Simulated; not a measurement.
Start of a relaxation of (AlN)2/(GaN)4 wurtzite (11-20) superlattice on AlN:

```xyz
24
Lattice="5.4218 0.0000 0.0000 0.0000 5.0182 0.0000 0.0000 0.0000 9.7283" Properties=species:S:1:pos:R:3 pbc="T T T"
Al     0.0000     0.0000     0.0000
N      0.0000     1.8868     0.0000
Al     3.6145     2.5091     0.0000
N      3.6145     4.3959     0.0000
Al     2.7109     0.0000     1.5651
N      2.7109     1.8868     1.5651
Al     0.9036     2.5091     1.5651
N      0.9036     4.3959     1.5651
Ga     0.0000     0.0000     3.1724
N      0.0000     1.8868     3.1724
Ga     3.6145     2.5091     3.1724
N      3.6145     4.3959     3.1724
Ga     2.7109     0.0000     4.8220
N      2.7109     1.8868     4.8220
Ga     0.9036     2.5091     4.8220
N      0.9036     4.3959     4.8220
Ga     0.0000     0.0000     6.4715
N      0.0000     1.8868     6.4715
Ga     3.6145     2.5091     6.4715
N      3.6145     4.3959     6.4715
Ga     2.7109     0.0000     8.1210
N      2.7109     1.8868     8.1210
Ga     0.9036     2.5091     8.1210
N      0.9036     4.3959     8.1210
```

These are PBE (plane waves to 420 eV, PAW) values and carry that method's errors. No spin–orbit coupling. Its k-point mesh 5×5×3, Fermi–Dirac width 0.01 eV.

Held fixed: cell quantities a, b, angles; free forces relaxed under 0.02 eV/Å.

What does it relax into, and how much energy is released?

The energy falls by 0.355 eV, and the end has space group Pca2_1, which the start had and the run cannot lower.

```xyz
24
Lattice="5.4218 0.0000 0.0000 0.0000 5.0182 0.0000 0.0000 0.0000 9.7160" Properties=species:S:1:pos:R:3 pbc="T T T"
Al    -0.0063    -0.0218     0.0006
N     -0.0184     1.8699     0.0282
Al     3.6208     2.4872     0.0006
N      3.6329     4.3790     0.0282
Al     2.7046    -0.0218     1.5625
N      2.6925     1.8699     1.5349
Al     0.9099     2.4872     1.5625
N      0.9220     4.3790     1.5349
Ga     0.0115    -0.0180     3.1633
N      0.0439     1.9280     3.1466
Ga     3.6030     2.4911     3.1633
N      3.5706     4.4371     3.1466
Ga     2.7216    -0.0160     4.8121
N      2.7444     1.9184     4.8168
Ga     0.8929     2.4931     4.8121
N      0.8701     4.4275     4.8168
Ga     0.0107    -0.0160     6.4671
N      0.0335     1.9184     6.4623
Ga     3.6038     2.4931     6.4671
N      3.5810     4.4275     6.4623
Ga     2.7224    -0.0180     8.1158
N      2.7548     1.9280     8.1326
Ga     0.8921     2.4911     8.1158
N      0.8597     4.4371     8.1326
```
